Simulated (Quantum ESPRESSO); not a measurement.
# Quantum ESPRESSO run on La₃Ga₄Cl (I4/mcm, 16 atoms in the cell): self-consistent single point

Computed with PBEsol, GBRV 1.5 ultrasoft (PBESOL) pseudopotentials (plane waves; Quantum ESPRESSO).

This input was run:

```fortran
&CONTROL
 calculation = 'scf'
 prefix = 'La3Ga4Cl'
 outdir = './tmp/'
 pseudo_dir = './'
 tprnfor = .true.
 tstress = .true.
/
&SYSTEM
 ibrav = 7
 A = 8.195500000
 C = 11.363000000
 nat = 16
 ntyp = 3
 ecutwfc = 50
 ecutrho = 250
 occupations = 'smearing'
 smearing = 'methfessel-paxton'
 degauss = 0.0147
/
&ELECTRONS
 conv_thr = 1e-10
 mixing_beta = 0.4
/
ATOMIC_SPECIES
La   138.9055  la_pbesol_v1.uspp.F.UPF
Ga    69.7230  ga_pbesol_v1.4.uspp.F.UPF
Cl    35.4500  cl_pbesol_v1.4.uspp.F.UPF
ATOMIC_POSITIONS {crystal}
La    0.000000000    0.250000000    0.250000000
La    0.000000000    0.750000000    0.750000000
La   -0.500000000    0.838970000    0.661030000
La   -0.177940000    0.338970000    0.838970000
La   -0.500000000    0.161030000    0.338970000
La   -0.822060000    0.661030000    0.161030000
Ga   -0.500000000    0.556070000    0.342410000
Ga   -0.213660000    0.056070000    0.556070000
Ga   -0.500000000    0.842410000    0.056070000
Ga   -0.786340000    0.342410000    0.842410000
Ga   -0.213660000    0.657590000    0.157590000
Ga   -0.500000000    0.157590000    0.943930000
Ga   -0.786340000    0.943930000    0.443930000
Ga   -0.500000000    0.443930000    0.657590000
Cl    0.000000000    0.000000000    0.000000000
Cl    0.000000000    0.500000000    0.500000000
K_POINTS {automatic}
4 4 4  0 0 0
```

Output (repeated stretches shortened):

```
     G-vector sticks info
     --------------------
     sticks:   dense  smooth     PW     G-vecs:    dense   smooth      PW
     Sum        4077    3261    945               171935   123053   19089

     bravais-lattice index     =            7
     lattice parameter (alat)  =      15.4873  a.u.
     unit-cell volume          =    2575.1974 (a.u.)^3
     number of atoms/cell      =           16
     number of atomic types    =            3
     number of electrons       =       232.00
     number of Kohn-Sham states=          139
     kinetic-energy cutoff     =      50.0000  Ry
     charge density cutoff     =     250.0000  Ry
     scf convergence threshold =      1.0E-10
     mixing beta               =       0.4000
     number of iterations used =            8  plain     mixing
     Exchange-correlation= SLA  PW   PSX  PSC
                           (   1   4  10   8   0   0   0)

     crystal axes: (cart. coord. in units of alat)
               a(1) = (   0.500000  -0.500000   0.693246 )
               a(2) = (   0.500000   0.500000   0.693246 )
               a(3) = (  -0.500000  -0.500000   0.693246 )

     reciprocal axes: (cart. coord. in units 2 pi/alat)
               b(1) = (  1.000000 -1.000000  0.000000 )
               b(2) = (  0.000000  1.000000  0.721244 )
               b(3) = ( -1.000000  0.000000  0.721244 )

     ./la_pbesol_v1.uspp.F.UPF
     Pseudo is Ultrasoft + core correction, Zval = 11.0
     Using radial grid of  995 points,  8 beta functions with:
     Q(r) pseudized with  8 coefficients,  rinner =    1.700   1.700   1.700
                                                       1.700   1.700   1.700
                                                       1.700

     ./ga_pbesol_v1.4.uspp.F.UPF
     Pseudo is Ultrasoft + core correction, Zval = 19.0
     Using radial grid of  871 points,  6 beta functions with:
   [... lines left out ...]
        k(    2) = (  -0.2500000   0.0000000   0.1803111), wk =   0.2500000
        k(    3) = (   0.5000000   0.0000000  -0.3606222), wk =   0.1250000
        k(    4) = (  -0.2500000   0.2500000   0.3606222), wk =   0.2500000
        k(    5) = (   0.5000000   0.2500000  -0.1803111), wk =   0.5000000
        k(    6) = (   0.2500000   0.2500000   0.0000000), wk =   0.1250000
        k(    7) = (   0.5000000  -0.5000000  -0.7212444), wk =   0.0625000
        k(    8) = (   0.0000000   0.0000000   0.3606222), wk =   0.0625000
        k(    9) = (   0.7500000   0.0000000  -0.1803111), wk =   0.2500000
        k(   10) = (   0.5000000   0.0000000   0.0000000), wk =   0.1250000
        k(   11) = (   0.7500000  -0.7500000  -0.7212444), wk =   0.1250000
        k(   12) = (   0.5000000  -0.5000000  -0.3606222), wk =   0.0625000
        k(   13) = (   0.0000000   0.0000000  -0.7212444), wk =   0.0312500

     Dense  grid:   171935 G-vectors     FFT dimensions: (  80,  80,  80)

     Smooth grid:   123053 G-vectors     FFT dimensions: (  72,  72,  72)

     Initial potential from superposition of free atoms

     starting charge     223.8236, renormalised to     232.0000

     negative rho (up, down):  5.069E-01 0.000E+00
     Self-consistent Calculation

     iteration #  1     ecut=    50.00 Ry     beta= 0.40
     Davidson diagonalization with overlap
     ethr =  1.00E-02,  avg # of iterations =  2.0

     negative rho (up, down):  4.178E-01 0.000E+00

     total energy              =   -3990.21868039 Ry
     estimated scf accuracy    <      29.67313818 Ry

     iteration #  2     ecut=    50.00 Ry     beta= 0.40
     Davidson diagonalization with overlap
     ethr =  1.00E-02,  avg # of iterations =  2.4

     negative rho (up, down):  4.080E-01 0.000E+00

     total energy              =   -4000.32866901 Ry
     estimated scf accuracy    <       3.49361130 Ry

     iteration #  3     ecut=    50.00 Ry     beta= 0.40
     Davidson diagonalization with overlap
     ethr =  1.51E-03,  avg # of iterations =  2.4

     negative rho (up, down):  4.024E-01 0.000E+00

     total energy              =   -4000.59918618 Ry
     estimated scf accuracy    <       0.34066276 Ry

   [... 12 blocks of this kind left out ...]

     iteration # 16     ecut=    50.00 Ry     beta= 0.40
     Davidson diagonalization with overlap
     ethr =  7.27E-12,  avg # of iterations =  4.1

     negative rho (up, down):  3.608E-01 0.000E+00

     total energy              =   -4000.70207958 Ry
     estimated scf accuracy    <          9.7E-10 Ry

     iteration # 17     ecut=    50.00 Ry     beta= 0.40
     Davidson diagonalization with overlap
     ethr =  4.20E-13,  avg # of iterations =  5.0

     negative rho (up, down):  3.608E-01 0.000E+00
     End of self-consistent calculation

          k = 0.0000 0.0000 0.0000 ( 15393 PWs)   bands (ev):

   -81.9854 -81.9830 -81.9824 -81.9824 -81.9799 -81.9799 -81.9797 -81.9769
   -81.9618 -81.9616 -81.9602 -81.9602 -81.9601 -81.9601 -81.9587 -81.9580
   -81.9573 -81.9568 -81.9566 -81.9566 -81.9564 -81.9564 -81.9564 -81.9561
   [... 15 lines left out ...]

          k =-0.2500 0.0000 0.1803 ( 15381 PWs)   bands (ev):

   -81.9852 -81.9838 -81.9822 -81.9816 -81.9808 -81.9802 -81.9788 -81.9772
   -81.9618 -81.9617 -81.9602 -81.9602 -81.9601 -81.9601 -81.9586 -81.9581
   -81.9572 -81.9569 -81.9565 -81.9565 -81.9564 -81.9564 -81.9563 -81.9562
   [... 15 lines left out ...]

   [... 11 blocks of this kind left out ...]

     the Fermi energy is    11.8179 ev

!    total energy              =   -4000.70207958 Ry
     estimated scf accuracy    <          3.7E-11 Ry
     smearing contrib. (-TS)   =       0.00054621 Ry
     internal energy E=F+TS    =   -4000.70262579 Ry

     The total energy is F=E-TS. E is the sum of the following terms:
     one-electron contribution =   -3318.13204002 Ry
     hartree contribution      =    1764.73711503 Ry
     xc contribution           =    -696.17717463 Ry
     ewald contribution        =   -1751.13052617 Ry

     convergence has been achieved in  17 iterations

     negative rho (up, down):  3.608E-01 0.000E+00

     Forces acting on atoms (cartesian axes, Ry/au):

     atom    1 type  1   force =     0.00000000    0.00000000    0.00000000
     atom    2 type  1   force =     0.00000000    0.00000000    0.00000000
     atom    3 type  1   force =    -0.00065667   -0.00065667   -0.00000000
     atom    4 type  1   force =     0.00065667   -0.00065667   -0.00000000
     atom    5 type  1   force =     0.00065667    0.00065667   -0.00000000
     atom    6 type  1   force =    -0.00065667    0.00065667   -0.00000000
     atom    7 type  2   force =     0.00048573    0.00048573   -0.00102578
     atom    8 type  2   force =    -0.00048573    0.00048573   -0.00102578
     atom    9 type  2   force =    -0.00048573   -0.00048573   -0.00102578
     atom   10 type  2   force =     0.00048573   -0.00048573   -0.00102578
     atom   11 type  2   force =    -0.00048573    0.00048573    0.00102578
     atom   12 type  2   force =     0.00048573    0.00048573    0.00102578
     atom   13 type  2   force =     0.00048573   -0.00048573    0.00102578
     atom   14 type  2   force =    -0.00048573   -0.00048573    0.00102578
     atom   15 type  3   force =    -0.00000000    0.00000000    0.00000000
     atom   16 type  3   force =    -0.00000000   -0.00000000    0.00000000

     Total force =     0.003955     Total SCF correction =     0.000014

     negative rho (up, down):  3.608E-01 0.000E+00
          total   stress  (Ry/bohr**3)                   (kbar)     P=      -24.77
  -0.00017126   0.00000000   0.00000000          -25.19        0.00        0.00
   0.00000000  -0.00017126  -0.00000000            0.00      -25.19       -0.00
   0.00000000  -0.00000000  -0.00016271            0.00       -0.00      -23.94

   JOB DONE.
```

The run converged in 17 iterations.

The starting cell comes from a database of published, mostly measured structures (it also holds non-ambient and calculated ones), without a prior relaxation at this level.

Cost on one core of a shared machine: roughly 30 min.
